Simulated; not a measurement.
```xyz
18
Lattice="4.0050 0.0000 0.0000 -2.0025 3.4684 0.0000 0.0000 0.0000 29.7844" Properties=species:S:1:pos:R:3 pbc="T T T"
Be     0.0000     0.0000    -0.1000
Te     0.0000     0.0000     2.3396
Be     0.0000     2.3123     3.1546
Te     0.0000     2.3123     5.6033
Be     2.0025     1.1561     6.4235
Te     2.0025     1.1561     8.8720
Be     0.0000     0.0000     9.6933
Te     0.0000     0.0000    12.1427
Be     0.0000     2.3123    12.9528
Te     0.0000     2.3123    15.3905
Mg     2.0025     1.1561    16.7385
S      2.0025     1.1561    19.1946
Mg     0.0000     0.0000    20.0388
S      0.0000     0.0000    22.4983
Mg     0.0000     2.3123    23.3450
S      0.0000     2.3123    25.8046
Mg     2.0025     1.1561    26.6488
S      2.0025     1.1561    29.1209
```

Values marked by level come from PBE (plane waves to 420 eV, PAW); HSE06 (plane waves to 420 eV, PAW). Geometries and values that name no level are of the first. Scalar-relativistic, without spin–orbit coupling; with elements this heavy it can move edges by tenths of an eV. Its k-point mesh 9×9×1, Fermi–Dirac width 0.01 eV. HSE06 ran on meshes of its own (6×6×2); its edges and gaps are taken over the mesh and over extra points off it, mostly where PBE has its edges.

This cell holds two materials in layers. Name them, and give its gap and valence offset.

A (111) superlattice of 5 double layers of BeTe and 4 of MgS (both in the zinc blende type), in-plane lattice that of BeTe; the cell holds Be5Te5Mg4S4 (MgS held in this type, which need not be the stable form). Offsets are the edge of MgS less that of BeTe. The two interfaces (Te–Mg and S–Be) are unlike, and with slopes of one sign in both layers their own offsets must differ; the single value given stands for the pair.
```
Property                                                                               Result
----------------------------------------------------------------------  ---------------------
strain of bulk MgS held on this lattice, in plane and along the normal  -0.60 %, then +0.43 %
PBE gap of the superlattice over the mesh and listed points off it                    1.01 eV
slope of the mean potential energy in BeTe                                     +2.0 MV/cm × e
slope of the mean potential energy in MgS                                      +2.1 MV/cm × e
valence offset, MgS less BeTe (PBE)                                                  -1.98 eV
valence offset, MgS less BeTe (HSE06 edges on the PBE line-up)                       -2.26 eV
```
